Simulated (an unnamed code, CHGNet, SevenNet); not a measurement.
## ZrAu₂ (I4/mmm, No. 139; cell taken from a computed entry): equilibrium lattice constant a by level of theory

No measured value is used here.

```json
[
 {"level (code)": "CHGNet 0.3.0", "value (Å)": "3.640"},
 {"level (code)": "SevenNet-0", "value (Å)": "3.615"},
 {"level (code)": "SevenNet-l3i5", "value (Å)": "3.623"},
 {"level (code)": "LDA (unnamed code)", "value (Å)": "…"},
 {"level (code)": "PBE (unnamed code)", "value (Å)": "3.596"},
 {"level (code)": "PBEsol (unnamed code)", "value (Å)": "…"}
]
```

Task: Complete the blanks.

Result: 
- LDA (unnamed code), value (Å): 3.517
- PBEsol (unnamed code), value (Å): 3.543

Density-functional levels without +SOC have no spin–orbit coupling. CHGNet 0.3.0, SevenNet-0, SevenNet-l3i5, LDA, PBE, PBEsol: the relaxation could not lower the start's symmetry, so the cell can be a saddle point above a distorted one. The unnamed code's density-functional and Hartree–Fock values are scalar-relativistic unless marked +SOC, with PAW data made under PBE.

Machine-learned potentials (CHGNet 0.3.0, SevenNet-0, SevenNet-l3i5) are trained on DFT data: a solid inside that data is no test of them.
